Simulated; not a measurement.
Where the default PAW files enter, the runs use the earlier of the program's two default sets.

Here is the system:

```xyz
6
Lattice="3.1560 0.0000 0.0000 -1.5780 2.7332 0.0000 0.0000 0.0000 12.1269" Properties=species:S:1:pos:R:3 pbc="T T T"
Mo     0.0000     0.0000     3.0317
Mo     0.0000     0.0000     9.0951
S      0.0000     1.8221     4.5939
S      1.5780     0.9111     7.5329
S      1.5780     0.9111    10.6573
S      0.0000     1.8221     1.4695
```

Space group of this cell: P6_3/mmc. The cell was relaxed by PBE-D3(BJ); by r2SCAN its mean pressure is 2.9 GPa.

Transport runs along the normal of the first two printed cell vectors, the (001) plane of the conventional cell.

The gap is the functional's own, uncorrected, and κ follows it; spin-orbit coupling is left out. Mid-gap means the computed energy nearest the middle.

Problem. State the band gap and the smallest decay constant κ at mid-gap according to the program with r2SCAN.

Solution. Gap 0.96 eV on a 12×12×4 mesh; κ = 0.216 1/Å, at (0.167, 0.167) of the in-plane reciprocal vectors. At the zone centre the slowest state has κ = 0.33 1/Å.
